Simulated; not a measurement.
A computed series for Tl: response to strain

The reference is Tl in the hcp (Mg type) structure (space group P6_3/mmc, No. 194; a = 3.4583 Å, c = 5.5234 Å). Axes: x lies along a and z along c of the hexagonal cell.

Strains are applied to the cell and any free atomic positions relax.

Levels (PAW): PBEsol (420 eV, no spin-orbit coupling); r2SCAN (500 eV, without spin-orbit coupling).

Pressures by level, all at the geometries relaxed with PBEsol:

| case | PBEsol | r2SCAN |
|---|---|---|
| base | -0.1 GPa | 1.8 GPa |
| isotropic strain −1.46 % | 1.7 GPa | (withheld) |
| isotropic strain +0.93 % | -1.0 GPa | (withheld) |
| strain tensor (xx, yy, zz, yz, xz, xy) = (−1.84, −0.88, +0.90, +0.88, −0.75, +0.31) % | 0.6 GPa | 2.6 GPa |

Some entries are withheld; estimate them.


- isotropic strain −1.46 %, r2SCAN: 3.8 GPa
- isotropic strain +0.93 %, r2SCAN: 0.7 GPa

Single points use the geometry relaxed with PBEsol. Their cutoffs differ, which shifts pressures a little. Whether these cells are dynamically stable was not tested.
